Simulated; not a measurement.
## A computed series for ZnCl2: response to strain

Base system: ZnCl₂ (space group P4_2/nmc, No. 137; a = 3.680 Å, c = 10.751 Å; layered, stacked along the Cartesian z axis). Axes: x, y, z lie along a, b, c of the conventional cell.

Strains are applied to the cell and any free atomic positions relax; under biaxial strain the out-of-plane vector relaxes too; under stress the whole cell relaxes.

Method: PBE-D3(BJ), PAW, cutoff 420 eV, no spin-orbit coupling, earlier PAW set.

```json
[
 {"change": "base", "band gap": "3.80 eV", "electron mass": "0.42 mₑ along c, 0.37 mₑ across (at Γ)", "shortest interatomic distance": "228.9 pm"},
 {"change": "biaxial strain +1.16 %, plane normal [001], relaxed out of plane", "band gap": "3.76 eV", "electron mass": "0.43 mₑ out of plane, 0.36 mₑ in plane (at Γ)", "shortest interatomic distance": "229.4 pm"},
 {"change": "biaxial strain +1.97 %, plane normal [001], relaxed out of plane", "band gap": "3.72 eV", "electron mass": "0.43 mₑ out of plane, 0.36 mₑ in plane (at Γ)", "shortest interatomic distance": "229.8 pm"},
 {"change": "isotropic strain −2.45 %", "band gap": "3.84 eV", "electron mass": "0.39 mₑ along c, 0.35 mₑ across (at Γ)", "shortest interatomic distance": "227.0 pm"},
 {"change": "isotropic strain +3.15 %", "band gap": "3.74 eV", "electron mass": "0.49 mₑ along c, 0.38 mₑ across (at Γ)", "shortest interatomic distance": "231.1 pm"},
 {"change": "uniaxial strain ε_zz = −1.38 %", "band gap": "3.79 eV", "electron mass": "0.42 mₑ along z, 0.36 mₑ across (at Γ)", "shortest interatomic distance": "228.7 pm"},
 {"change": "uniaxial stress, 3 GPa tension along x", "band gap": "3.45 eV", "electron mass": "0.30 mₑ along x, 0.42 mₑ along y, 0.45 mₑ along z (at Γ)", "shortest interatomic distance": "229.2 pm"}
]
```

Effective masses come from finite differences of ±0.01 Å⁻¹. Stability under load was not tested beyond the relaxation.
